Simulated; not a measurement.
Start of a relaxation of zinc blende ZnSe, (110) cell, strained to GaAs +3.0% (held in plane at the lattice of GaAs strained by +3 %) (the substrate's cell is 0.1 % off cubic on its mesh, so the two in-plane strains differ):

```xyz
4
Lattice="4.1861 0.0000 0.0000 0.0000 5.9140 0.0000 0.0000 0.0000 3.9668" Properties=species:S:1:pos:R:3 pbc="T T T"
Zn     0.0000     0.0000     0.0000
Se     2.0930     1.4785     0.0000
Zn     2.0930     2.9570     1.9834
Se     0.0000     4.4355     1.9834
```

Level of theory: PBE (plane waves to 420 eV, PAW). No spin–orbit coupling. Its k-point mesh 8×5×8, Fermi–Dirac width 0.01 eV.

Held fixed: cell quantities a, b, angles; free forces relaxed under 0.01 eV/Å.

**Question.** What does it relax into, and how much energy is released?

**Answer.** The energy falls by 0.008 eV, and the end has space group Imm2, which the start had and the run cannot lower.

```xyz
4
Lattice="4.1861 0.0000 0.0000 0.0000 5.9140 0.0000 0.0000 0.0000 3.9738" Properties=species:S:1:pos:R:3 pbc="T T T"
Zn     0.0000     0.0200     0.0000
Se     2.0930     1.4585     0.0000
Zn     2.0930     2.9770     1.9869
Se     0.0000     4.4155     1.9869
```
